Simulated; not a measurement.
**What holes 5.0×10^21 cm⁻³ does to YOF**

Take YOF (space group P4/nmm, No. 129; a = 3.8109 Å, c = 5.4213 Å; a cell from a computed database, its experimental status unchecked) as the base.

The change: 0.394 holes added to each cell, a density of 5.0×10^21 cm⁻³, with a uniform compensating background at fixed cell and a 300 K Fermi–Dirac width.

Method: Kohn–Sham DFT with the PBEsol functional, run with PAW and 420 eV plane waves, scalar-relativistic without spin-orbit coupling. k-mesh 12×12×9 (Γ-centred); smearing 0.0259 eV (Fermi–Dirac).

```json
[
 {"quantity": "gap between the host's bands", "base": "5.03 eV", "changed": "5.41 eV", "shift": "+0.38 eV"},
 {"quantity": "gap character", "base": "indirect, A–Z (53 % along) → Γ", "changed": "indirect, A–Z (53 % along) → M", "shift": "–"},
 {"quantity": "largest internal atomic displacement", "base": "–", "changed": "0.051 Å", "shift": "–"},
 {"quantity": "Fermi level relative to the doped band's edge (positive inside the band; to 0.05 eV)", "base": "–", "changed": "+0.10 eV", "shift": "–"}
]
```

Charged cell with a jellium background: band edges are those of the host's band count, energies are not comparable with the neutral cell, and many-body gap narrowing is missing. No phonon test of stability was made.
